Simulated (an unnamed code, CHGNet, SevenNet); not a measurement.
# Ca4Sb2O (I4/mmm, No. 139, 7 atoms in the primitive cell, a and c of the conventional body-centred cell; start mp-13660): properties by level of theory

```json
[
 {"level (code)": "CHGNet 0.3.0", "lattice parameter a (Å)": "4.718", "lattice parameter c (Å)": "16.119"},
 {"level (code)": "SevenNet-0", "lattice parameter a (Å)": "4.720", "lattice parameter c (Å)": "16.331"},
 {"level (code)": "PBEsol (unnamed code)", "lattice parameter a (Å)": "4.640", "lattice parameter c (Å)": "16.122"}
]
```

Caveats: the relaxation could not lower the start's symmetry, so the cell can be a saddle point above a distorted one (CHGNet 0.3.0, SevenNet-0, PBEsol). The unnamed code's density-functional and Hartree–Fock values are scalar-relativistic unless marked +SOC, with PAW data made under PBE.

The computed numbers hold no vibrational or temperature effects.

A start named mp-… is a Materials Project structure, which need not be a measured phase.

The unnamed code is a first-principles code.
